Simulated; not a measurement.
## Response to strain in CdCu2GeSe4

Base system: CdCu$_{2}$GeSe$_{4}$ (space group I-42m, No. 121; a = 5.730 Å, c = 11.024 Å). Axes: x, y, z lie along a, b, c of the conventional cell.

Strains are applied to the cell and any free atomic positions relax.

Calculations: PBEsol/PAW, no spin-orbit coupling.

Notes on the quantities. energy relative to the base: free energy F.

```csv
case,shortest interatomic distance,energy relative to the base
base,238.2 pm,0 meV/atom
tensor shear ε_xz = +1.60 %,237.8 pm,+2.4 meV/atom
tensor shear ε_xz = +2.00 %,237.9 pm,+3.8 meV/atom
tensor shear ε_xz = +1.20 %,237.9 pm,?
tensor shear ε_xz = +0.40 %,238.1 pm,+0.2 meV/atom
tensor shear ε_xz = +0.80 %,238.0 pm,+0.6 meV/atom
```

What belongs in the blanks?


- tensor shear ε_xz = +1.20 %, energy relative to the base: +1.4 meV/atom

Stability against distortions was not tested. All final runs are without spin polarisation.
